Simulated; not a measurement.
## Cr2GaC (space group P6_3/mmc, No. 194; non-magnetic; a cell from a computed database, its experimental status unchecked)

Space group P6₃/mmc (No. 194); a = 2.832 Å, b = 2.832 Å, c = 12.383 Å, α = 90.00°, β = 90.00°, γ = 120.00°

```tsv
atom	site	symmetry	x	y	z
Cr	4f	3m.	0.3333	0.6667	0.0850
Ga	2d	-6m2	0.6667	0.3333	0.2500
C	2a	-3m.	0.0000	0.0000	0.0000
```

Computed with plane-wave PAW DFT at the PBEsol level (unnamed code 420 eV), without spin-orbit coupling. Settings: 19×19×4 k-points, 0.05 eV Fermi–Dirac smearing.

| Property | Result |
|---|---|
| Volume per atom | 10.75 Å³ |
| Density | 7.17 g/cm³ |
| Band gap | zero |
| Total energy | -2672.275 eV/atom (σ→0; compares only within this code and set-up) |

Stability against distortions was not tested. Seeded moments were not kept for the base. All final runs are without spin polarisation.
